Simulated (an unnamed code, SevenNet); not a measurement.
## How the volume per atom of α-quartz-type GeO₂ (metastable phase) moves with the method

No measured value is used here.

```tsv
level (code)	value (Å³/atom)
SevenNet-0	14.32
LDA (unnamed code)	12.92
PBE (unnamed code)	14.40
PBE-D3(BJ) (unnamed code)	13.72
rVV10 (unnamed code)	13.74
r²SCAN-D4 (unnamed code)	13.32
```

Cutoffs differ between the levels. The unnamed code's density-functional and Hartree–Fock values are scalar-relativistic unless marked +SOC, with PAW data made under PBE.

Machine-learned potentials (SevenNet-0) are trained on DFT data: a solid inside that data is no test of them.

The unnamed code is a quantum-chemistry and plane-wave program.
